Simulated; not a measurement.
## Effect of biaxial strain −0.83 %, plane normal [111], relaxed out of plane on KBr

Start from KBr in the rock salt structure (space group Fm-3m, No. 225; a = 6.705 Å). Axes: x, y, z lie along the cube axes.

The change: compressive biaxial strain of 0.83 % in the plane normal to [111], as in epitaxy on a mismatched substrate; the out-of-plane cell vector and the atoms relax.

Calculations: PBE, no spin-orbit coupling. Settings: 9×9×9 k-points, 0.05 eV Fermi–Dirac smearing.

The shortest interatomic distance shrinks by 0.0094 Å (3.353 Å → 3.343 Å) and the energy grows by 0.3 meV/atom. The band gap stays essentially unchanged (4.31 eV against 4.32 eV) and the gap character remains direct at Γ. The electron mass stays 0.39 mₑ (at Γ) and the valence-band top at Γ (three highest levels, from the VBM) changes from 0.00, 0.00, 0.00 eV to 0.00, 0.00, -0.04 eV. The out-of-plane strain comes out as +0.81 % and the ratio −ε⊥/ε∥ comes out as 0.97. The mean in-plane stress (compression positive) amounts to +0.2 GPa.

Final structure (turned so that z lies along the plane normal):

```
KBr
1.0
    4.70213     0.00000     0.00000
    2.35106     4.07216     0.00000
    2.35106    -1.35739     3.90265
K Br
1 1
Direct
  0.00000   0.00000   0.00000
  0.00000   0.50000   0.50000
```

Effective masses come from finite differences of ±0.01 Å⁻¹. Whether these cells are dynamically stable was not tested. Labels are those of the standard path for the cell's own space group.
